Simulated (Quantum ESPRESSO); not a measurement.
## Quick settings and what they miss: Y₃In (P6_3/mmc, 8 atoms in the cell)

Self-consistent single point.

```xyz
8
Lattice="6.8375 0.0000 0.0000 -3.4187 5.9214 0.0000 0.0000 0.0000 5.6013" Properties=species:S:1:pos:R:3 pbc="T T T"
Y      1.7567     1.0143     4.2010
Y      1.6620     4.9072     1.4003
Y      0.0000     2.0285     1.4003
Y      3.4187     3.8929     4.2010
Y      5.0807     1.0143     4.2010
Y     -1.6620     4.9072     1.4003
In     3.4187     1.9738     1.4003
In     0.0000     3.9476     4.2010
```
Moments meant for the start (each program seeds them in its own way; μB, in the order of the atoms Y Y Y Y Y Y In In): 1.0 1.0 1.0 1.0 1.0 1.0 0.0 0.0.

Computed with PBEsol, PseudoDojo standard norm-conserving (PBESOL) pseudopotentials (plane waves; Quantum ESPRESSO).

Base settings: ecutwfc = 75 Ry; occupations = smearing; smearing = fd; degauss = 0.0073499 Ry; nspin = 2; potentials = {Y: Y.upf, In: In.upf}; K_POINTS = automatic 3 3 3 0 0 0; conv_thr = 1e-10 Ry; mixing_beta = 0.4.

Tight run (finer mesh or higher cutoff; not a proven limit): ecutwfc: 75 Ry → 105 Ry; conv_thr: 1e-10 Ry → 7.3e-11 Ry; K_POINTS: automatic 3 3 3 0 0 0 → automatic 5 5 5 0 0 0. It gave Fermi level (on the code's own zero) 10.79 eV; pressure -1.30 GPa; largest force (vector length) 0.013 eV/Å; size of the cell's spin moment 0.00 μB.

Quick runs, as changes from the base:
- A: the base itself
- B: ecutwfc: 75 Ry → 38 Ry; K_POINTS: automatic 3 3 3 0 0 0 → automatic 2 2 2 0 0 0; potentials: PseudoDojo standard norm-conserving (LDA) [LDA (PW92)]
- C: ecutwfc: 75 Ry → 52 Ry; smearing: fd → mp; degauss: 0.0073499 Ry → 0.0099958 Ry; K_POINTS: automatic 3 3 3 0 0 0 → automatic 4 4 4 0 0 0
- D: ecutwfc: 75 Ry → 38 Ry; K_POINTS: automatic 3 3 3 0 0 0 → automatic 4 4 4 0 0 0

Energies are extrapolated to zero smearing width, which holds to low order in the width alone (under cold and Methfessel-Paxton smearing the free energy itself is taken).

Dashes: energy of B, another energy zero.

† marks runs with another functional, U, potentials or spin treatment: their distance from the tight run is not a convergence error alone.

The count of work is k-points × plane waves × bands × iterations; it is no time. Core times come from one kind of shared machine and are given to one figure; runs under 30 s give none.

The starting cell comes from a database of computed structures (which also holds hypothetical and non-ambient phases and stackings), without a prior relaxation at this level. Its lattice was rescaled by a random factor within 2.5 % of one. The starting moments vanished in the tight run and in A, B and D, which ended non-magnetic. C ended in a magnetic state with a net moment of 1.98 μB in the cell, so its distance from the tight run is not a convergence error alone. Without a gap this mesh is coarse (it stands for a supercell whose shortest vector is 17 Å).

| run | energy less tight (meV/atom) | pressure less tight (GPa) | largest miss in a force vector (eV/Å) | size of the net moment less tight (μB/atom) | count of work / tight | core time / tight (rough) |
|---|---|---|---|---|---|---|
| A | -5.3 | -0.15 | 0.008 | 0.00 | 0.25 | 0.2 |
| B† | – | -72.25 | 0.237 | 0.00 | 0.047 | 0.04 |
| C | 139.7 | -6.69 | 0.024 | 0.25 | 0.20 | 0.1 |
| D | 2733.2 | -70.53 | 0.016 | 0.00 | 0.17 | 0.2 |

Among the runs at the tight run's level, the energy misses run from 5.3 to 2733.2 meV/atom.

Left out of this page: 2 runs of the series outside the window shown, repeating another row's setting, or not comparable.
